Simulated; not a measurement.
For Y (model structure, started from the diamond type, Fd-3m, No. 227, 2 atoms in the cell), PBEsol (plane waves, PAW) gives:

- lattice parameter a = 6.826 Å
- bulk modulus B0 = 16.5 GPa
- cohesive energy = 2.61 eV/atom

Question: What does r²SCAN (plane waves, PAW) give for the same quantities?

Answer: 
- lattice constant a: 6.920 Å (increases by 1.4 %)
- bulk modulus: 13.3 GPa (decreases by 19 %)
- cohesive energy: 1.96 eV/atom (drops by 0.65 eV/atom)

Changes are worked out from the printed values.

Unless a cell is named, each level is at its own relaxed cell (PBEsol 39.76, r²SCAN 41.42 Å³/atom).

The crystal itself was run without spin with PBEsol, r²SCAN; a magnetic state was not tried in these runs.

Caveats: the bulk modulus is −V dP/dV from two relaxed cells at ±2 % in volume (PBEsol, r²SCAN). The program's density-functional and Hartree–Fock values are scalar-relativistic unless marked +SOC, with PAW data made under PBE.

A model structure was made by putting elements into a prototype or built by hand; it is no filed structure, need not be a known phase, and can be a saddle point held by its symmetry.
